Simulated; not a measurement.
Take SiGe in the wurtzite structure (space group P6_3mc, No. 186; a = 3.904 Å, c = 6.454 Å; a model cell, its experimental status unchecked) as the base.

The other end (x = 1) is PbSi in the wurtzite structure (space group P6_3mc, No. 186; a hypothetical phase, not in the database extracts checked): 29.85 Å³/atom, gap zero; this end may not be an ambient phase.

The values are results of Kohn–Sham DFT with the r2SCAN functional, run with PAW and 500 eV plane waves, no spin-orbit coupling, earlier PAW set, not measurements.

The change: Pb replaces 50.0 % of the Ge, ordered in a cell of 4 atoms (starting symmetry P3m1) and fully relaxed.

Starting cell:

```
PbSi2Ge
1.0
   -2.07471    -3.59350     0.00000
   -2.07471     3.59350     0.00000
    0.00000     0.00000    -6.86044
Ge Pb Si
1 1 2
Direct
  0.33333   0.66667   0.00044
  0.66667   0.33333   0.50044
  0.33333   0.66667   0.37436
  0.66667   0.33333   0.87436
```

Problem. What happens to the deviation of the volume from the linear?

Solution. The deviation of the volume from the linear (Vegard-type) interpolation is -1.1 %.

Problem. What does the calculation give for the mean first-shell distances after the change?

Solution. The mean first-shell distances comes out as Ge–Si 2.475 Å (shortest bond in the end compound 2.396 Å), Pb–Si 2.616 Å (shortest bond in the end compound 2.683 Å).

Each cell is one ordered arrangement of few atoms, which overstates ordering effects compared with a random alloy. Spin-orbit coupling, missing from the scalar runs, can matter with Pb. No phonon test of stability was made. The final runs are not spin-polarised. A zero or small gap of PbSi can be the functional's error rather than a property of the material.
